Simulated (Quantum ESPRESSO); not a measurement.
```
CELL_PARAMETERS angstrom
      3.03202     0.00000     0.00000
      0.00000     3.03202     0.00000
      0.00000     0.00000     9.11665
ATOMIC_POSITIONS crystal
  Hf 0.00000 0.50000 0.89809
  Hf 0.50000 0.00000 0.11836
  Cd 0.00000 0.50000 0.37747
  Cd 0.50000 0.00000 0.62253
```

Method of the run: LDA (PZ), GBRV 1.5 ultrasoft (LDA) pseudopotentials (plane waves; Quantum ESPRESSO).

The set-up and first iterations of a Quantum ESPRESSO log for HfCd (P4mm, 4 atoms in the cell):

```
     Message from routine setup:
     using ibrav=0 with symmetry is DISCOURAGED, use correct ibrav instead
     G-vector sticks info
     --------------------
     sticks:   dense  smooth     PW     G-vecs:    dense   smooth      PW
     Sum         845     421    129                54799    19401    3207

     bravais-lattice index     =            0
     lattice parameter (alat)  =       5.7297  a.u.
     unit-cell volume          =     565.5839 (a.u.)^3
     number of atoms/cell      =            4
     number of atomic types    =            2
     number of electrons       =        48.00
     number of Kohn-Sham states=           29
     kinetic-energy cutoff     =      40.0000  Ry
     charge density cutoff     =     320.0000  Ry
     scf convergence threshold =      1.0E-10
     mixing beta               =       0.7000
     number of iterations used =            8  plain     mixing
     energy convergence thresh.=      1.0E-04
   [... lines left out ...]
                                                       1.000   1.000

     atomic species   valence    mass     pseudopotential
     Hf               12.00   178.49000     Hf( 1.00)
     Cd               12.00   112.41400     Cd( 1.00)

      8 Sym. Ops. (no inversion) found ( 4 have fractional translation)

   Cartesian axes

     site n.     atom                  positions (alat units)
         1        Hf     tau(   1) = (   0.0000000   0.5000000   2.7003737  )
         2        Hf     tau(   2) = (   0.5000000   0.0000000   0.3558832  )
         3        Cd     tau(   3) = (   0.0000000   0.5000000   1.1349716  )
         4        Cd     tau(   4) = (   0.5000000   0.0000000   1.8718146  )

     number of k points=    12  Fermi-Dirac smearing, width (Ry)=  0.0073
                       cart. coord. in units 2pi/alat
        k(    1) = (   0.0000000   0.0000000   0.0000000), wk =   0.0400000
        k(    2) = (   0.0000000   0.0000000  -0.1662905), wk =   0.0400000
        k(    3) = (   0.0000000   0.2000000   0.0000000), wk =   0.1600000
   [... 9 lines left out ...]

     Dense  grid:    54799 G-vectors     FFT dimensions: (  36,  36, 100)

     Smooth grid:    19401 G-vectors     FFT dimensions: (  24,  24,  72)

     Initial potential from superposition of free atoms

     starting charge      42.9999, renormalised to      48.0000

     negative rho (up, down):  2.908E-01 0.000E+00
     Self-consistent Calculation

     iteration #  1     ecut=    40.00 Ry     beta= 0.70

     negative rho (up, down):  2.070E-01 0.000E+00

     total energy              =    -184.02135702 Ry
     estimated scf accuracy    <     433.78263035 Ry

     iteration #  2     ecut=    40.00 Ry     beta= 0.70

     negative rho (up, down):  1.469E-01 0.000E+00

     total energy              =    -624.04979536 Ry
     estimated scf accuracy    <    1593.72271300 Ry

     iteration #  3     ecut=    40.00 Ry     beta= 0.70

     negative rho (up, down):  1.367E-01 0.000E+00

     total energy              =    -578.71112322 Ry
     estimated scf accuracy    <     712.27093895 Ry
```

Problem. This is the start of a relaxation of the atoms in a fixed cell, with a tight force threshold of 3.9e-05 Ry/bohr. Will this run converge, and how will it end?

Solution. The relaxation ended unconverged. BFGS gave up after 18 SCF cycles, as its history had already been reset, with a gradient error of 7.8e-05 Ry/bohr against the threshold of 3.9e-05. The energy criterion was met, so only the tight force threshold was missed. "JOB DONE" at the end of the log doesn't mean that the relaxation converged. Warnings on the way: WARNING: bfgs curvature condition failed, Theta= 0.888; WARNING: bfgs curvature condition failed, Theta= 0.847. The log goes on:

```
   [... 21 blocks of this kind left out ...]

     iteration # 25     ecut=    40.00 Ry     beta= 0.70

     negative rho (up, down):  2.688E-01 0.000E+00

     total energy              =    -546.22350267 Ry
     estimated scf accuracy    <          2.0E-10 Ry

     iteration # 26     ecut=    40.00 Ry     beta= 0.70

     negative rho (up, down):  2.688E-01 0.000E+00
     End of self-consistent calculation

     the Fermi energy is    13.3608 ev

!    total energy              =    -546.22350267 Ry
     estimated scf accuracy    <          8.8E-12 Ry
     smearing contrib. (-TS)   =      -0.00643733 Ry
     internal energy E=F+TS    =    -546.21706534 Ry

     convergence has been achieved in  26 iterations

     negative rho (up, down):  2.688E-01 0.000E+00

     Forces acting on atoms (cartesian axes, Ry/au):

     atom    1 type  1   force =     0.00000000    0.00000000   -0.04971945
     atom    2 type  1   force =     0.00000000    0.00000000    0.03763808
     atom    3 type  2   force =     0.00000000    0.00000000    0.00166331
     atom    4 type  2   force =     0.00000000    0.00000000    0.01041807

     Total force =     0.063245     Total SCF correction =     0.000019

     BFGS Geometry Optimization
     Energy error            =      4.0E-03 Ry
     Gradient error          =      5.0E-02 Ry/Bohr

   [... lines left out ...]
     the Fermi energy is    13.3403 ev
!    total energy              =    -546.23113580 Ry
     Total force =     0.000106     Total SCF correction =     0.000005
   [... lines left out ...]

     End of BFGS Geometry Optimization

     Final energy             =    -546.2311357998 Ry

     File ./tmp/pwscf.bfgs deleted, as requested
Begin final coordinates

ATOMIC_POSITIONS (angstrom)
Hf               0.0000000000        1.5160120000        8.0611948906
Hf               1.5160120000        0.0000000000        1.1305215207
Cd               0.0000000000        1.5160120000        3.4805559875
Cd               1.5160120000        0.0000000000        5.7110198112
End final coordinates

   JOB DONE.
```

The starting cell comes from a database of computed structures (which also holds hypothetical and non-ambient phases and stackings), without a prior relaxation at this level. Its lattice was rescaled by up to half a per cent. For this run, on top of that: one atom moved by 0.15 angstrom.

The run was DFT, LDA (PZ), plane waves, GBRV 1.5 ultrasoft (LDA) pseudopotentials. Main settings of its input:

| setting | value |
|---|---|
| ecutwfc | 40 Ry |
| ecutrho | 320 Ry |
| occupations | smearing |
| smearing | fd |
| degauss | 0.0073499 Ry |
| potentials | {Hf: hf_lda_v1.uspp.F.UPF, Cd: cd_lda_v1.uspp.F.UPF} |
| K_POINTS | automatic 5 5 2 0 0 0 |
| forc_conv_thr | 3.9e-05 Ry/bohr |
| conv_thr | 1e-10 Ry |
